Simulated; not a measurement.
Subject: the energy of one form of H8C5 over another. The value is E(A) − E(B), in meV per atom.

A: H8C5 (P2₁2₁2₁), 52 atoms in the cell; this is a structure built by hand that this text hasn't matched to a measured one, k-point mesh 4×4×6 on the run's own vectors.
```
CELL_PARAMETERS angstrom
      9.51554     0.00000     0.00000
      0.00000     8.96225     0.00000
      0.00000     0.00000     5.15721
ATOMIC_POSITIONS crystal
  C  0.00401 0.73527 0.32041
  C  0.93553 0.82121 0.09084
  C  0.80233 0.83739 0.26340
  C  0.85191 0.67332 0.29726
  C  0.87463 0.66924 0.99881
  H  0.08931 0.65773 0.27196
  H  0.02813 0.80046 0.49503
  H  0.98433 0.90780 0.97041
  H  0.81168 0.90979 0.43428
  H  0.70190 0.85394 0.16264
  H  0.80293 0.58703 0.41775
  H  0.77997 0.67397 0.87759
  H  0.95059 0.58702 0.92582
  C  0.49599 0.26473 0.82041
  C  0.56447 0.17879 0.59084
  C  0.69767 0.16261 0.76340
  C  0.64809 0.32668 0.79726
  C  0.62537 0.33076 0.49881
  H  0.41069 0.34227 0.77196
  H  0.47187 0.19954 0.99503
  H  0.51567 0.09220 0.47041
  H  0.68832 0.09021 0.93428
  H  0.79810 0.14606 0.66264
  H  0.69707 0.41297 0.91775
  H  0.72003 0.32603 0.37759
  H  0.54941 0.41298 0.42582
  C  0.50401 0.76473 0.67959
  C  0.43553 0.67879 0.90916
  C  0.30233 0.66261 0.73660
  C  0.35191 0.82668 0.70274
  C  0.37463 0.83076 0.00119
  H  0.58931 0.84227 0.72804
  H  0.52813 0.69954 0.50497
  H  0.48433 0.59220 0.02959
  H  0.31168 0.59021 0.56572
  H  0.20190 0.64606 0.83736
  H  0.30293 0.91297 0.58225
  H  0.27997 0.82603 0.12241
  H  0.45059 0.91298 0.07418
  C  0.99599 0.23527 0.17959
  C  0.06447 0.32121 0.40916
  C  0.19767 0.33739 0.23660
  C  0.14809 0.17332 0.20274
  C  0.12537 0.16924 0.50119
  H  0.91069 0.15773 0.22804
  H  0.97187 0.30046 0.00497
  H  0.01567 0.40780 0.52959
  H  0.18832 0.40979 0.06572
  H  0.29810 0.35394 0.33736
  H  0.19707 0.08703 0.08225
  H  0.22003 0.17397 0.62241
  H  0.04941 0.08702 0.57418
```

B: H8C5 (Pbcn), 52 atoms in the cell; this is a structure built by hand that this text hasn't matched to a measured one, k-point mesh 7×4×4 on the run's own vectors.
```yaml
crystal:
  lattice:
    - [5.93593, 0.00000, -0.00029]
    - [0.00000, 9.16235, 0.00000]
    - [-5.93698, 0.00000, 8.04178]
  atoms:
    - { symbol: C, position: [0.18831, 0.84946, 0.42912] }
    - { symbol: C, position: [0.05587, 0.69578, 0.40096] }
    - { symbol: C, position: [0.94624, 0.75000, 0.49998] }
    - { symbol: C, position: [0.25394, 0.80424, 0.59892] }
    - { symbol: C, position: [0.33001, 0.65057, 0.57072] }
    - { symbol: H, position: [0.36723, 0.85700, 0.42361] }
    - { symbol: H, position: [0.04156, 0.94056, 0.36418] }
    - { symbol: H, position: [0.93969, 0.63274, 0.28505] }
    - { symbol: H, position: [0.78279, 0.83416, 0.43987] }
    - { symbol: H, position: [0.90313, 0.66584, 0.56013] }
    - { symbol: H, position: [0.36970, 0.86728, 0.71483] }
    - { symbol: H, position: [0.31325, 0.55946, 0.63569] }
    - { symbol: H, position: [0.51989, 0.64304, 0.57616] }
    - { symbol: C, position: [0.81169, 0.15054, 0.57088] }
    - { symbol: C, position: [0.94413, 0.30422, 0.59904] }
    - { symbol: C, position: [0.05376, 0.25000, 0.50002] }
    - { symbol: C, position: [0.74606, 0.19576, 0.40108] }
    - { symbol: C, position: [0.66999, 0.34943, 0.42928] }
    - { symbol: H, position: [0.63277, 0.14300, 0.57639] }
    - { symbol: H, position: [0.95844, 0.05944, 0.63582] }
    - { symbol: H, position: [0.06031, 0.36726, 0.71495] }
    - { symbol: H, position: [0.21721, 0.16584, 0.56013] }
    - { symbol: H, position: [0.09687, 0.33416, 0.43987] }
    - { symbol: H, position: [0.63030, 0.13272, 0.28517] }
    - { symbol: H, position: [0.68675, 0.44054, 0.36431] }
    - { symbol: H, position: [0.48011, 0.35696, 0.42384] }
    - { symbol: C, position: [0.81169, 0.34946, 0.07088] }
    - { symbol: C, position: [0.94413, 0.19578, 0.09904] }
    - { symbol: C, position: [0.05376, 0.25000, 0.00002] }
    - { symbol: C, position: [0.74606, 0.30424, 0.90108] }
    - { symbol: C, position: [0.66999, 0.15057, 0.92928] }
    - { symbol: H, position: [0.63277, 0.35700, 0.07639] }
    - { symbol: H, position: [0.95844, 0.44056, 0.13582] }
    - { symbol: H, position: [0.06031, 0.13274, 0.21495] }
    - { symbol: H, position: [0.21721, 0.33416, 0.06013] }
    - { symbol: H, position: [0.09687, 0.16584, 0.93987] }
    - { symbol: H, position: [0.63030, 0.36728, 0.78517] }
    - { symbol: H, position: [0.68675, 0.05946, 0.86431] }
    - { symbol: H, position: [0.48011, 0.14304, 0.92384] }
    - { symbol: C, position: [0.18831, 0.65054, 0.92912] }
    - { symbol: C, position: [0.05587, 0.80422, 0.90096] }
    - { symbol: C, position: [0.94624, 0.75000, 0.99998] }
    - { symbol: C, position: [0.25394, 0.69576, 0.09892] }
    - { symbol: C, position: [0.33001, 0.84943, 0.07072] }
    - { symbol: H, position: [0.36723, 0.64300, 0.92361] }
    - { symbol: H, position: [0.04156, 0.55944, 0.86418] }
    - { symbol: H, position: [0.93969, 0.86726, 0.78505] }
    - { symbol: H, position: [0.78279, 0.66584, 0.93987] }
    - { symbol: H, position: [0.90313, 0.83416, 0.06013] }
    - { symbol: H, position: [0.36970, 0.63272, 0.21483] }
    - { symbol: H, position: [0.31325, 0.94054, 0.13569] }
    - { symbol: H, position: [0.51989, 0.85696, 0.07616] }
```

Plane-wave PAW calculations with the program, its default PAW set, cutoff 420 eV, 500 eV for r2SCAN. The structures are at rest with PBE+D3(BJ); other levels are single points on them. HSE06 runs on coarser k-point meshes, mended by the PBE difference between the two meshes. Neutral cells; Fermi-Dirac smearing of at most 0.05 eV in the solids, energies taken to zero width. The lattices are those relaxed with PBE+D3(BJ), so at other levels the solids can be strained, which adds to the spread. Larger cells are relaxed from a start prepared with the learned potential CHGNet, on a coarser mesh till forces fall under 0.03 eV/Å, which some starts already meet. A dispersion term (D3(BJ), or D4 for r2SCAN) was computed beside these levels and is taken off wherever the name lacks it. Nuclei at rest; no vibrational terms. No structure search was made; lower ones may exist.

Q: Give the value at the level PBE.

A: 0 meV/atom for A less B, too close to call.

Q: List the value at the remaining levels and say how far they part.

A: 
```json
[
 {"Method": "r2SCAN", "value (meV/atom)": "1", "less PBE": "1"},
 {"Method": "r2SCAN+D4", "value (meV/atom)": "1", "less PBE": "1"},
 {"Method": "HSE06", "value (meV/atom)": "0", "less PBE": "0"}
]
```

The levels shown span only 1 meV/atom, too little to tell them apart.
